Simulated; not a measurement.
# K₂PtCl₆ (model structure, started from the K2PtCl6 type, Fm-3m, No. 225, 9 atoms in the cell)

These are LDA (PAW) values and carry that method's errors.

Run with plane-wave cutoff 520 eV, 6×6×6 k mesh, Fermi–Dirac smearing 0.01 eV, scalar-relativistic PAW data made under PBE.

Cell (relaxed at this level):

K₂PtCl₆ is modelled in the cubic space group Fm-3m (No. 225), Pearson symbol cF36. Lattice parameters: a = b = c = 9.430 Å, α = β = γ = 90.00°. K on 8c sees 12 Cl at 3.335 Å (cuboctahedral). Pt on 4a is surrounded by 6 Cl at 2.300 Å (octahedral). Cl on 24e has 1 Pt at 2.300 Å and 4 K at 3.335 Å (square pyramidal). (Neighbours: up to the widest gap in distance over summed covalent radii, below 1.35, at either atom; cation-cation and far metal-metal contacts left out.)
(The calculation used a cell of 9 atoms; values per cell refer to that cell.)

| Property | Value |
|---|---|
| band gap | 1.46 eV (on the SCF k mesh) |
| direct gap at Γ | 3.03 eV |
| bulk modulus | 25.2 GPa |

Note: the bulk modulus is −V dP/dV from two relaxed cells at ±2 % in volume; the relaxation could raise the start's symmetry but not lower it, so the cell can be a saddle point.

Spin–orbit coupling is not included.

The computed numbers hold no vibrational or temperature effects.

A model structure was made by putting elements into a prototype or built by hand; it is no filed structure, need not be a known phase, and can be a saddle point held by its symmetry.
